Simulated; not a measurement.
This input is the reference run, HgSe in the zinc blende structure (space group F-43m, No. 216), computed with Kohn–Sham DFT with the PBE functional, run with PAW and 420 eV plane waves, no spin-orbit coupling:

Input:
```yaml
crystal:
  lattice:
    - [0, 3.129992753, 3.129992753]
    - [3.129992753, 0, 3.129992753]
    - [3.129992753, 3.129992753, 0]
  atoms:
    - { symbol: Se, position: [0.75, 0.75, 0.75] }
    - { symbol: Hg, position: [0, 0, 0] }
basis: { ecutwfc: 420, ecutrho_ratio: 4, xc_grid: 2, fft_grid_basis: typed }
kpoints: { mp_grid: { grid: [13, 13, 13] } }
hamiltonian:
  xc: pbe
  dispersion: none
  pseudopotentials: { kind: paw }
scf: { occupations: { method: fermi_dirac, width: 0.05 }, convergence: { dr2_threshold: 0.0000000002 } }
output: { forces: true, stress: true }
```

Question: Write the input for this change: the cell is stretched by 0.85 % along y with no lateral relaxation, atoms relaxed at fixed cell.

Answer: 
Input:
```yaml
crystal:
  lattice:
    - [0, 3.1565976914, 3.129992753]
    - [3.129992753, 0, 3.129992753]
    - [3.129992753, 3.1565976914, 0]
  atoms:
    - { symbol: Se, position: [0.75, 0.75, 0.75] }
    - { symbol: Hg, position: [0, 0, 0] }
basis: { ecutwfc: 420, ecutrho_ratio: 4, xc_grid: 2, fft_grid_basis: typed }
kpoints: { mp_grid: { grid: [13, 13, 13] } }
hamiltonian:
  xc: pbe
  dispersion: none
  pseudopotentials: { kind: paw }
scf: { occupations: { method: fermi_dirac, width: 0.05 }, convergence: { dr2_threshold: 0.0000000002 } }
relax: { f_tol: 0.005, max_steps: 50 }
output: { forces: true, stress: true }
checkpoint: { write: state.ck, write_every: 1000 }
```
This is the input that was run.

The cells carry an imposed strain or load. No phonon test of stability was made. The final runs are not spin-polarised.
